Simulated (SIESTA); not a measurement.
# Short convergence ladders for AlN (F-43m, 2 atoms in the cell)

```yaml
crystal:
  lattice:
    - [0.00000, 2.20095, 2.20095]
    - [2.20095, 0.00000, 2.20095]
    - [2.20095, 2.20095, 0.00000]
  atoms:
    - { symbol: Al, position: [0.00000, 0.00000, 0.00000] }
    - { symbol: N, position: [0.25000, 0.25000, 0.25000] }
```

Base method: GGA PBEsol, numerical atomic orbitals DZP, PseudoDojo PBEsol standard norm-conserving potentials (rewritten from UPF to PSML) in SIESTA.

Base settings: XC.functional = GGA; XC.authors = PBEsol; potentials = PseudoDojo PBEsol standard; PAO.BasisSize = DZP; PAO.EnergyShift = 0.005 Ry; MeshCutoff = 400 Ry; kgrid.MonkhorstPack = 4 4 4; OccupationFunction = FD; ElectronicTemperature = 0.05 eV; MaxSCFIterations = 150.

Core times come from one kind of shared machine, to one figure; runs under 30 s give none.

**The size of the supercell around a displaced atom**

On AlN (F-43m, 4 atoms in the cell), and larger cells.

Steps: 2 x 1 x 1 supercell, one N atom moved by 0.02 angstrom along z; 2 x 2 x 1 supercell, one N atom moved by 0.02 angstrom along z; then 2 x 2 x 2 and 3 x 2 x 2. The mesh is thinned in proportion up to 16 atoms; the 24-atom cell keeps 2 k-points along its tripled axis, a denser sampling than before, so the last step mixes the effects of cell size and mesh.

Only quantities that move along the ladder and can be compared are tabulated.

```csv
atoms,largest change of a force by the displacement (eV/Å),core time / last (rough)
4,0.3363,0.1
8,0.3849,0.2
16,0.3798,0.4
24,0.3919,1
```

Smallest size that holds the largest change of a force by the displacement within 0.005 eV/Å: not settled: the last two steps still differ by 0.012 eV/Å, over half the tolerance, so the ladder does not show it.

**The force threshold of a relaxation**

On AlN (R3m, 2 atoms in the cell): one atom moved by 0.15 angstrom.

In this ladder: MD.TypeOfRun = FIRE; MD.Steps = 40. SIESTA holds each Cartesian component of the forces to the threshold; the table gives the length of the force vector, which can be larger.

The mesh stays at the base's, so the ladder's end is converged at best in this setting alone.

Only quantities that move along the ladder and can be compared are tabulated; the gap is left out on so coarse a mesh.

```tsv
MD.MaxForceTol	free energy less the last step's (meV/atom)	largest force left (eV/Å)	relaxation steps	core time / last (rough)
0.2 eV/Ang	0.16	0.0941	6	0.3
0.1 eV/Ang	0.16	0.0941	6	0.3
0.05 eV/Ang	0.05	0.0529	13	0.7
0.03 eV/Ang	0.00	0.0145	14	0.6
0.02 eV/Ang	0.00	0.0145	14	0.6
0.01 eV/Ang	0.00	0.0145	14	0.7
0.005 eV/Ang	0.00	0.0085	23	0.9
0.002 eV/Ang	0.00	0.0014	27	1
0.001 eV/Ang	0.00	0.0014	27	1
```

Coarsest MD.MaxForceTol that holds the free energy within 0.1 meV/atom of the last step, with all finer ones: 0.05 eV/Ang; the step before is off by 0.16 meV/atom.

Coarsest MD.MaxForceTol that holds the largest force left within 0.01 eV/Å of the last step, with all finer ones: 0.005 eV/Ang; the step before is off by 0.013 eV/Å.

On the base run: the starting cell has typed, rounded lattice constants, without a prior relaxation at this level. Its lattice was rescaled by up to half a per cent. Values carry the incompleteness of an atom-centred basis.
